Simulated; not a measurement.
AlP (R3m), PBEsol with spin-orbit coupling, rigid bands run with an electronic-structure code: Condition of this run: uniaxial stress along [111] of 1 GPa (compression positive) (the target of the relaxation). band gap 1.39 eV, N_c = 1.69e19 cm⁻³ and N_v = 2.59e19 cm⁻³ at 300 K, direction-averaged conductivity masses of 0.332 mₑ (electrons) and 0.594 mₑ (holes). Take k_BT = 0.02585 eV.

Task: What thermal injection velocity √(2k_BT/πm) do the direction-averaged masses give for a ballistic channel?

Result: 9.34e6 cm/s for electrons and 6.98e6 cm/s for holes, a ratio of √(m_h/m_e) = 1.34, for dilute carriers. The stress makes the holes strongly anisotropic, lighter along [111] than across it, so their velocity in a real channel depends on its direction.

Task: What built-in voltage has an abrupt junction with N_A = 1e17 and N_D = 1e18 cm⁻³, all dopants ionised?

Result: V_bi = E_g/e − (k_BT/e) ln(N_c N_v/(N_A N_D)) = 1.39 − 0.02585 × 8.38 = 1.17 V. It follows the computed gap one for one.

Task: Find the intrinsic carrier density and the intrinsic Fermi level.

Result: n_i = √(N_c N_v) exp(−E_g/2k_BT) = 2.09e19 × exp(−26.88) = 4.4e7 cm⁻³. The level lies (k_BT/2) ln(N_v/N_c) = 6 meV from mid-gap (positive towards the conduction band). Each 0.1 eV added to the gap lowers n_i by a factor of 6.9.

Rigid, parabolic bands with the computed gap, which PBEsol underestimates, so that the real n_i is far lower; masses take one relaxation time for all states.
